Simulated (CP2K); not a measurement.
Short convergence ladders for the (110) slab of GaN (cut from a parent of space group no. 216; 8 atoms in the cell)

```xyz
8
Lattice="4.4974 0.0000 0.0000 0.0000 3.1801 0.0000 0.0000 0.0000 18.7702" Properties=species:S:1:pos:R:3 pbc="T T T"
Ga     0.0000     2.3851     8.5901
Ga     2.2487     0.7950     7.0000
Ga     0.0000     2.3851    11.7702
Ga     2.2487     0.7950    10.1801
N      1.1243     2.3851     7.0000
N      3.3731     0.7950     8.5901
N      1.1243     2.3851    10.1801
N      3.3731     0.7950    11.7702
```

Base method: PBE, GPW, DZVP-MOLOPT-SR-GTH basis, GTH-PBE potentials (GTH_POTENTIALS) run with CP2K.

Base settings: CUTOFF = 600 Ry; REL_CUTOFF = 40 Ry; SMEAR/METHOD = FERMI_DIRAC; ELECTRONIC_TEMPERATURE = 232.09 K; KPOINTS/SCHEME = MONKHORST-PACK 3 4 1; GAMMA_CENTERED = T; XC_FUNCTIONAL = PBE; Ga/BASIS_SET = DZVP-MOLOPT-SR-GTH-q13; Ga/POTENTIAL = GTH-PBE-q13; N/BASIS_SET = DZVP-MOLOPT-SR-GTH-q5.

Core times come from one kind of shared machine, to one figure; runs under 30 s give none.

**The vacuum**

The mesh stays at the base's, so the ladder's end is converged at best in this setting alone.

Only quantities that move along the ladder and can be compared are tabulated; forces are left out, as grid noise moves with the cell; the gap is left out on so coarse a mesh.

| vacuum between outermost atoms (Å) | free energy less the last step's (meV/atom) | core time / last (rough) |
|---|---|---|
| 3.0 | -47.66 | 0.5 |
| 4.0 | -4.11 | 0.5 |
| 5.0 | -0.68 | 0.4 |
| 6.0 | -0.51 | 0.5 |
| 7.0 | -0.19 | 0.5 |
| 8.0 | 0.58 | 0.8 |
| 10.0 | -0.16 | 0.6 |
| 12.0 | -0.13 | 0.7 |
| 14.0 | -0.24 | 0.8 |
| 17.0 | -0.31 | 0.7 |
| 20.0 | -0.79 | 0.8 |
| 25.0 | 0.58 | 1 |
| 30.0 | 0.00 | 1 |

Smallest vacuum between outermost atoms (Å) that holds the free energy within 2 meV/atom of the last step, with all finer ones: 5.0, at about 0.4 of the last step's time; the step before is off by 4.1 meV/atom.

**The k-point mesh**

Moved along: GAMMA_CENTERED.

Only quantities that move along the ladder and can be compared are tabulated.

```tsv
KPOINTS/SCHEME	free energy less the last step's (meV/atom)	largest difference of a force vector from the last step's (eV/Å)	gap on the mesh (eV)
MONKHORST-PACK 2 2 1	159.19	0.170	0.665
MONKHORST-PACK 2 3 1	30.99	0.037	0.729
MONKHORST-PACK 3 4 1	7.95	0.013	0.749
MONKHORST-PACK 4 5 1	2.40	0.009	0.757
MONKHORST-PACK 4 6 1	1.08	0.007	0.759
MONKHORST-PACK 5 7 1	0.40	0.004	0.761
MONKHORST-PACK 6 8 1	0.16	0.002	0.762
MONKHORST-PACK 6 9 1	0.10	0.002	0.762
MONKHORST-PACK 7 10 1	0.05	0.001	0.762
MONKHORST-PACK 9 12 1	0.01	0.000	0.762
MONKHORST-PACK 10 14 1	0.00	0.000	0.762
MONKHORST-PACK 12 17 1	0.00	0.000	0.763
MONKHORST-PACK 14 19 1	0.00	0.000	0.763
```

Coarsest KPOINTS/SCHEME that holds the free energy within 1 meV/atom of the last step, with all finer ones: MONKHORST-PACK 5 7 1; the step before is off by 1.1 meV/atom.

Coarsest KPOINTS/SCHEME that holds the forces within 0.005 eV/Å of the last step, with all finer ones: MONKHORST-PACK 5 7 1; the step before is off by 0.007 eV/Å.

**The cutoff of the density grid**

The mesh stays at the base's, so the ladder's end is converged at best in this setting alone.

Only quantities that move along the ladder and can be compared are tabulated; the gap is left out on so coarse a mesh.

```tsv
CUTOFF	free energy less the last step's (meV/atom)	largest difference of a force vector from the last step's (eV/Å)	core time / last (rough)
300 Ry	-47.08	3.847	–
360 Ry	-16.84	1.546	0.4
420 Ry	-1.04	0.302	0.3
510 Ry	-0.29	0.159	0.4
600 Ry	0.92	0.141	0.4
720 Ry	-0.06	0.015	0.4
900 Ry	-0.24	0.056	0.7
1200 Ry	0.00	0.000	1
```

Coarsest CUTOFF that holds the free energy within 0.5 meV/atom of the last step, with all finer ones: 720 Ry, at about 0.4 of the last step's time; the step before is off by 0.92 meV/atom.

Coarsest CUTOFF that holds the forces within 0.02 eV/Å: not settled: the last two steps still differ by 0.056 eV/Å, over half the tolerance, so the ladder does not show it.

On the base run: the starting cell has typed, rounded lattice constants, without a prior relaxation at this level. The slab is cut from that crystal, and its faces are unrelaxed. Its lattice was rescaled by up to half a per cent. Spin polarisation is off, though cut faces can carry moments; a gap of a slab can lie between surface states. Values carry the incompleteness of an atom-centred basis. In the base run, forces exceed 1 eV/Å.
